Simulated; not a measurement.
**H2O on the 1x1 (110) surface of zinc-blende GaAs (cut with top plane As + Ga), one in a 2x1 cell, started at the site 'bridge As-Ga (span 5.0 Å)'**

Host crystal: zinc-blende GaAs, with a band gap (PBE, scalar-relativistic without spin-orbit coupling).

Method: PBE (plane waves to 420 eV, PAW).

Model: 23-atom slab, 8.6 Å thick at the start under the adsorbate (thin: gaps and levels are the slab's own), 3x4x1 mesh, Fermi-Dirac 0.01 eV, dipole correction, 8 atoms held, the rest relaxed; no symmetry held; no spin, no spin-orbit, no U, no dispersion correction. At the end it is bonded to Ga. In PBE it is, or lies within 0.03 eV of, the lowest of the starts that converged.

| Quantity | Value |
|---|---|
| adsorption energy against H2O(g) | -0.65 eV |
| change of the step from the bottom to the top vacuum level, against the clean slab | -0.20 eV |
| energy released by relaxation | 1.23 eV |
| height of the binding atom over the mean of the host atoms within 0.3 Å of the top one | 1.114 Å |
| nearest host atoms of the binding atom | Ga at 2.22 Å, As at 3.43 Å, As at 3.64 Å |
| largest move of a host atom | 0.28 Å |
| note | in the relaxation the adsorbate left its starting site by 1.1 Å |
| cost | roughly 30 core-minutes |

A negative adsorption energy means that the adsorbate is more stable on the surface than in its reference.
